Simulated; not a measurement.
Trends in Co wires along [11-20]

Levels: PBE (plane waves to 420 eV, PAW). Each body is periodic along its axis alone, with about 11 Å of vacuum beside it. Idealised models, cut from the bulk lattice. Each keeps the symmetry and period of its start, and lower forms weren't sought. Members with a moment ran with collinear spin.

| atoms a period | period (Å) | width (Å) | energy over the bulk (meV/atom) | ideal conductance (e²/h) |
|---|---|---|---|---|
| 7 | 2.39 | 4.4 | 1129 | – |
| 9 | 2.43 | 5.7 | 978 | – |
| 19 | 2.44 | 8.9 | 663 | – |

The energy over the bulk goes from 1129 to 663 meV/atom as the share of surface atoms falls. Spread over a cylinder 2.5 Å wider than the nuclei (energy × atoms / period / circumference), it is a surface energy of 2.4 J/m² for the thinnest wire and 2.3 J/m² for the thickest; edges and the choice of radius enter both.
